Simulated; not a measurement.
Surface: Si(100) 2x1 dimer surface, one row of 4 dimers, 5 layers, bottom layer H-capped and fixed, every top atom capped by H; cell 7.7 x 15.3 Å; one H replaced by OH; about 5 Å thick over the host's atoms, 24 atoms held; the lower dihydride is canted and the layers over it are shifted sideways by a few tenths of an Å, alike in all states. Level of theory: PBE-D3(BJ) (plane waves to 420 eV, PAW). Sampling: 2x1x1 k points. The slab states were run without spin polarisation. Results hold for this slab, coverage and mesh. No zero-point or entropy terms are included. Each state was relaxed from one prepared geometry.

One ZrCl4 a cell is brought to Si(100)-2x1:H with one OH. Relaxed result near the molecule:

```
atom    x (Å)  y (Å)   z (Å)
------  -----  -----  ------
H(30)   8.825  4.381   9.023
H(31)   4.610  4.363   9.012
H(60)   8.825  8.384   9.026
O(63)   4.717  8.543   9.133
H(64)   4.897  9.475   9.368
Zr(a0)  5.132  7.350  11.086
Cl(a1)  5.523  9.618  11.734
Cl(a2)  5.554  6.377  13.175
Cl(a3)  6.793  6.268   9.812
Cl(a4)  2.965  6.492  10.698
```

**Question.** What is the adsorption energy against the free ZrCl4 and the slab before, and how much of it is dispersion?

**Answer.** -0.98 eV (negative: bound); the D3 term gives -0.65 eV of it. Bonds to the surface: O(63)-Zr(a0) 2.33 Å.
